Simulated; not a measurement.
Start from Sn in the diamond structure (space group Fd-3m, No. 227; a = 6.569 Å). Axes: x, y, z lie along the cube axes.

The values are results of r2SCAN, PAW, 500 eV (no SOC), earlier PAW set, not measurements.

Strains are applied to the cell and any free atomic positions relax; under biaxial strain the out-of-plane vector relaxes too.

One change was made to it. Results:

```tsv
quantity	base	after
shortest interatomic distance	2.844 Å	2.802 Å
energy relative to the base (free energy F)	0 meV/atom	+16 meV/atom
pressure (mean of the normal stresses, compression positive)	0.0 GPa	2.2 GPa
```

**Question.** Name the change that was made.
(A) biaxial strain +0.20 %, plane normal [110], relaxed out of plane
(B) isotropic strain −5.14 %
(C) uniaxial strain ε_zz = −4.59 %

**Answer.** C, uniaxial strain ε_zz = −4.59 %. For comparison, the energy relative to the base in the other runs: isotropic strain −5.14 % gives +137 meV/atom; biaxial strain +0.20 %, plane normal [110], relaxed out of plane gives +0.1 meV/atom.

A biaxial case was relaxed in a doubled cell and then solved in the primitive one. Stability against distortions was not tested.
